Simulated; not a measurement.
ZnS (P6_3mc), PBE with spin-orbit coupling, rigid bands: Condition of this run: uniaxial stress along c of 4 GPa (compression positive) (the target of the relaxation). band gap 2.36 eV, N_c = 2.15e18 cm⁻³ and N_v = 2.01e19 cm⁻³ at 300 K, conductivity masses along x (a = (3.81, 0.00, 0.00) Å; b = (-1.91, 3.30, 0.00) Å; c = (0.00, 0.00, 6.01) Å) of 0.196 mₑ (electrons) and 1.38 mₑ (holes). Take k_BT = 0.02585 eV.

Question: What thermal injection velocity √(2k_BT/πm) limits a ballistic channel along the direction named?

Answer: 1.22e7 cm/s for electrons and 4.58e6 cm/s for holes, a ratio of √(m_h/m_e) = 2.65, for dilute carriers.

Question: Find the intrinsic carrier density and the intrinsic Fermi level.

Answer: n_i = √(N_c N_v) exp(−E_g/2k_BT) = 6.57e18 × exp(−45.64) = 9.9e-2 cm⁻³. The level lies (k_BT/2) ln(N_v/N_c) = 29 meV from mid-gap (positive towards the conduction band). Each 0.1 eV added to the gap lowers n_i by a factor of 6.9.

Rigid, parabolic bands with the computed gap; masses take one relaxation time for all states. Geometry: cell and atoms relaxed with PBEsol.
